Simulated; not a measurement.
# A computed series for CaTiO3: response to strain

Take CaTiO$_{3}$ in the cubic perovskite structure (space group Pm-3m, No. 221; a = 3.882 Å; a model cell) as the base. Axes: x, y, z lie along the cube axes.

Strains are applied to the cell and any free atomic positions relax; under biaxial strain the out-of-plane vector relaxes too; under stress the whole cell relaxes.

Levels (PAW, earlier PAW set): PBE (420 eV, no spin-orbit coupling); PBEsol (420 eV, spin-orbit coupling left out).

The base cell above is that of PBE; each level relaxes its own structures.

```tsv
case	band gap, PBE	band gap, PBEsol
biaxial strain −0.79 %, plane normal [001], relaxed out of plane	1.89 eV	[?]
isotropic strain +1.42 %	1.82 eV	1.82 eV
uniaxial strain ε_xx = +0.82 %	1.86 eV	[?]
uniaxial strain ε_xx = +2.07 %	1.82 eV	[?]
uniaxial strain ε_zz = −1.11 %	1.90 eV	1.89 eV
strain tensor (xx, yy, zz, yz, xz, xy) = (−0.40, −0.79, +0.31, −0.01, −0.30, +0.53) %	1.87 eV	1.86 eV
uniaxial stress, 5 GPa tension along x	1.83 eV	1.83 eV
uniaxial stress, 1 GPa compression along x	1.89 eV	[?]
```

What belongs in the blanks?


- biaxial strain −0.79 %, plane normal [001], relaxed out of plane, band gap, PBEsol: 1.88 eV
- uniaxial strain ε_xx = +0.82 %, band gap, PBEsol: 1.86 eV
- uniaxial strain ε_xx = +2.07 %, band gap, PBEsol: 1.81 eV
- uniaxial stress, 1 GPa compression along x, band gap, PBEsol: 1.89 eV

The two levels differ by at most about 0.01 eV. Near ties aside, they put the cases in the same order.

Stability under load was not tested beyond the relaxation. The final runs are not spin-polarised. Many cubic perovskites are stable only at high temperature; tilts and polar distortions were not tested.
